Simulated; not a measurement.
The parent structure is PbS in the rock salt structure (space group Fm-3m, No. 225; a = 5.903 Å).

It is then changed as follows: W takes the place of Pb on all its sites; the structure is relaxed again.

Levels (PAW): PBEsol (420 eV, no SOC); PBEsol+SOC (420 eV, noncollinear with spin-orbit coupling).

The geometry is relaxed with PBEsol.

* **PBEsol pressure**: 0.0 GPa

Q: How does going to PBEsol+SOC change the pressure?

A: The pressure goes from zero to 0.7 GPa.

Single points use the geometry relaxed with PBEsol. Differences between runs with and without spin-orbit coupling are approximate. No phonon test of stability was made. As relaxed here, WS is a hypothetical phase, not in the database extracts checked. The runs without spin-orbit coupling are not spin-polarised. WS has a high density of states at the Fermi level and may be magnetic at this level.
